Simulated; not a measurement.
Defect migration in zinc-blende InP: In vacancy, charge state -3. The step: a nearby In atom hops onto the vacant site; the atom moves 4.01 Å along (0.00, 0.48, -0.48) of the unit cell; the moving atom starts with neighbours P at 2.54, 2 P at 2.61, P at 2.62 Å and ends with P at 2.54, 2 P at 2.61, P at 2.62 Å. DFT values are from the program (plane-wave PAW, 420 eV unless said) in a cell of 64 host sites, spin-restricted, static, with no finite-size correction. The charge state is imposed; whether it is stable for some Fermi level was not computed. Forms of the defect that were not tried may lie lower. For the PBE band: the program found a first-order saddle point.

```json
[
 {"Level": "CHGNet universal potential (has no charge state), its own band", "Forward barrier (eV)": "0.81", "Cost of the band or of the saddle's single point": "-"},
 {"Level": "PBE, one k-point at (0.250, 0.250, 0.250), band relaxed", "Forward barrier (eV)": "1.63", "Cost of the band or of the saddle's single point": "very roughly 110 core-minutes"},
 {"Level": "PBE, a 2×2×2 k-point mesh shifted by half a step, same geometries", "Forward barrier (eV)": "1.61", "Cost of the band or of the saddle's single point": "roughly 4 core-minutes"},
 {"Level": "r2SCAN at 500 eV, one k-point at (0.250, 0.250, 0.250), same geometries", "Forward barrier (eV)": "…", "Cost of the band or of the saddle's single point": "about 2.1 core-minutes (a rough figure)"}
]
```

Task: What belongs in the gaps?

Result: 
- r2SCAN at 500 eV, one k-point at (0.250, 0.250, 0.250), same geometries, Forward barrier (eV): 1.76

The program is a quantum-chemistry and plane-wave code.
